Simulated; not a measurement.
Base system: InAgTe2 in the chalcopyrite structure (space group I-42d, No. 122; a = 6.354 Å, c = 12.637 Å). Axes: x, y, z lie along a, b, c of the conventional cell.

Level of theory: LDA, PAW, cutoff 420 eV, scalar-relativistic without spin-orbit coupling.

For the base:

* **Valley order** (k in the reciprocal vectors of the primitive cell): Γ 0.04 eV; X (0, 0, 1/2) 0.80 eV; M (1/2, 1/2, 1/2) 1.43 eV
* **Pressure**: 0.0 GPa

Perturbation: uniaxial strain ε_xx = +2.25 %, all other strain components held at zero, atoms relaxed at fixed cell.

### Question
What does the calculation give for the valley order after the change?

### Answer
The valley order (the lowest conduction-band minima on the path, energy above the VBM, named in the base's zone, where (0, 0, 1/2) and (1/2, 1/2, 0) are equivalent X points) goes from Γ 0.04 eV; X (0, 0, 1/2) 0.80 eV; M (1/2, 1/2, 1/2) 1.43 eV to Γ 0.03 eV; X (1/2, 1/2, 0) 0.80 eV; M (1/2, 1/2, 1/2) 1.41 eV.

### Question
What does the calculation give for the energy relative to the base after the change?

### Answer
The energy grows by 3.1 meV/atom.

### Question
Estimate the effect on the pressure.

### Answer
The pressure (mean of the normal stresses, compression positive) goes from zero to -1.1 GPa.

### Question
Predict the new largest internal atomic displacement.

### Answer
The largest internal atomic displacement is 0.010 Å.

With Te present, leaving out spin-orbit coupling can change the band edges. Whether these cells are dynamically stable was not tested. All final runs are without spin polarisation. The gap at Γ is smaller than the smearing width of 0.05 eV, in both cells.
